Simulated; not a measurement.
(Sr,Ca)SnO3: CaSn2SrO6

A 20-atom cell of (Sr,Ca)SnO3 started in the perovskite structure, site fractions Sr 0.500, Ca 0.500, short-range order +0.33 among the nearest mixed sites of the first mixed sublattice (0 is random, a negative value favours unlike neighbours), space group Pmc2_1 at the end, an ordered arrangement that its symmetry holds.

Level of theory: PBE (plane waves to 420 eV, PAW). No spin–orbit coupling. Its k-point mesh 4×4×3, Fermi–Dirac width 0.01 eV.

volume per atom: 13.29 Å³
O–Sn bonds (within 1.22 times the sum of covalent radii): 2.096 Å on average, from 2.081 to 2.115 (24)
O–Sr bonds (within 1.22 times the sum of covalent radii): 2.670 Å on average, from 2.471 to 2.911 (16)
Sn–Sr distances between neighbouring cations, not bonds (within 1.22 times the sum of covalent radii): 3.536 Å on average, from 3.358 to 3.753 (16)
Ca–Sn distances between neighbouring cations, not bonds (within 1.22 times the sum of covalent radii): 3.495 Å on average, from 3.280 to 3.746 (16)
PBE gap over the mesh and listed points off it: 2.02 eV

```
CELL_PARAMETERS angstrom
      4.01244     4.01391     0.00005
     -4.08922     4.09073    -0.00019
      0.00017    -0.00013     8.09844
ATOMIC_POSITIONS crystal
  Sr 0.98594 0.04319 0.99902
  Ca 0.00647 0.95237 0.49901
  Sr 0.50974 0.54320 0.99899
  Ca 0.48935 0.45240 0.49898
  Sn 0.49886 0.00128 0.25360
  Sn 0.49890 0.00128 0.74440
  Sn 0.99683 0.50127 0.25360
  Sn 0.99687 0.50126 0.74441
  O  0.41875 0.98153 0.99900
  O  0.59928 0.04223 0.49900
  O  0.07699 0.48137 0.99901
  O  0.89648 0.54231 0.49901
  O  0.29536 0.70625 0.30394
  O  0.29540 0.70624 0.69408
  O  0.70122 0.29628 0.20879
  O  0.70130 0.29624 0.78926
  O  0.20029 0.20622 0.30398
  O  0.20036 0.20624 0.69401
  O  0.79445 0.79625 0.20869
  O  0.79449 0.79626 0.78931
```
